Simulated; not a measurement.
Band-edge transport in semiconductors and insulators: GeTe (R3m) under several functionals (unnamed code with spin-orbit coupling). The PBE cell:

```cif
data_Ge3Te3
_chemical_formula_sum 'Ge3 Te3'
_space_group_name_H-M_alt 'R3m :H'
_space_group_IT_number 160
_space_group_name_Hall 'R 3 -2"'
_cell_length_a 4.22649
_cell_length_b 4.22649
_cell_length_c 10.94114
_cell_angle_alpha 90.000
_cell_angle_beta 90.000
_cell_angle_gamma 120.000
loop_
_atom_site_label
_atom_site_type_symbol
_atom_site_symmetry_multiplicity
_atom_site_Wyckoff_symbol
_atom_site_fract_x
_atom_site_fract_y
_atom_site_fract_z
_atom_site_occupancy
Ge1 Ge 3 a 0.00000 0.00000 0.00561 1
Te1 Te 3 a 0.00000 0.00000 0.47338 1
```
(The calculation used a cell of 2 atoms; values per cell refer to that cell.)

| Functional | cell relaxed with | volume (Å³/atom) | band gap | electron conductivity mass | hole conductivity mass | Seebeck coefficient, n-type 1e19 cm⁻³ |
|---|---|---|---|---|---|---|
| PBE | PBE | 28.21 | 0.42 eV | 0.195 mₑ | 0.20 mₑ | -251 μV/K |
| PBEsol | PBEsol | 26.24 | 0.28 eV | 0.142 mₑ | 0.158 mₑ | -252 μV/K |

For the band gap, PBE gives 0.42 eV and PBEsol 0.28 eV: PBE lies 50 % above.

The PBE and PBEsol rows stand on cells whose volumes differ by 7.5 %, so the difference holds the effect of the cell as well as that of the functional.

Masses are for dilute carriers at 300 K, harmonic means over directions unless an axis is named. Seebeck coefficients are for the stated density at 300 K, with one relaxation time for all states and whether or not that doping can be reached.
